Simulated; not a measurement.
Terminations of the (0001) surface of hcp Re, measured from the surface 'clean 1x1'. Atoms come from or go to: Co: hcp Co, ferromagnetic, Cu: fcc Cu, Fe: bcc Fe, ferromagnetic, Mn: fcc-type Mn, layered antiferromagnet, Pt: fcc Pt, Re: hcp Re, Rh: fcc Rh, Sc: hcp Sc, Ta: bcc Ta, Ti: hcp Ti, Zn: hcp Zn. ΔE is the energy of forming the row's surface from that one (negative: more stable at these reservoirs); the vacuum level's shift is aligned on the shared bottom. No zero-point or thermal terms. These are constructed structures in small cells; real faces may alloy, dewet or reconstruct in larger ones, and not all known structures of the face are among them. Slabs of about 11 Å with all that they carry, Fermi-Dirac smearing of 0.1 eV. Bottom of the slabs: a bare face, its two planes held. Relaxed from the named starts with such symmetry as they have, on meshes of like density; energies extrapolated to zero smearing; no spin-orbit coupling, no U. Spin-polarised runs, if any, are marked in brackets, and their order is one that fits the cell; the others ran without spin. A dash marks a value that is undefined for that row (no clear gap, or no work function of a gapped slab) or was not read reliably on its mesh.

Level of theory: PBE (plane waves to 420 eV, PAW).

| surface | atoms added per 1x1 | ΔE per 1x1 (eV) | shift of the vacuum level (eV) | work function (eV) |
|---|---|---|---|---|
| a pseudomorphic layer of Mn in the host's stacking [spin, 3.7 μB a cell] | +1 Mn | (withheld) | -0.52 | 4.38 |
| a layer of Fe in place of the second plane [spin start, no net moment] | +1 Fe, -1 Re | 0.40 | 0.12 | 5.04 |
| a pseudomorphic layer of Zn in the host's stacking | +1 Zn | -0.69 | -0.32 | 4.57 |
| a pseudomorphic layer of Fe in the host's stacking [spin, 2.2 μB a cell] | +1 Fe | (withheld) | -0.57 | 4.32 |
| a pseudomorphic layer of Rh in the host's stacking | +1 Rh | (withheld) | -0.42 | 4.45 |
| a layer of Ta in place of the second plane | -1 Re, +1 Ta | (withheld) | 0.13 | 5.01 |
| a pseudomorphic layer of Pt in the host's stacking | +1 Pt | -0.72 | 0.22 | 5.11 |
| a layer of Sc in place of the second plane | -1 Re, +1 Sc | 0.69 | 0.48 | 5.36 |
| a pseudomorphic layer of Co in the host's stacking [spin, 1.3 μB a cell] | +1 Co | 0.09 | -0.53 | 4.35 |
| a layer of Ti in place of the second plane | -1 Re, +1 Ti | 0.09 | 0.26 | 5.15 |
| a layer of Cu in place of the second plane | +1 Cu, -1 Re | 0.94 | 0.73 | 5.65 |
| one row in 2 of the top plane missing | -0.5 Re | 0.68 | -1.01 | 3.87 |

### Question
Complete the blanks.

### Answer

- a pseudomorphic layer of Mn in the host's stacking [spin, 3.7 μB a cell], ΔE per 1x1 (eV): 0.25
- a pseudomorphic layer of Fe in the host's stacking [spin, 2.2 μB a cell], ΔE per 1x1 (eV): 0.28
- a pseudomorphic layer of Rh in the host's stacking, ΔE per 1x1 (eV): -0.62
- a layer of Ta in place of the second plane, ΔE per 1x1 (eV): 0.46
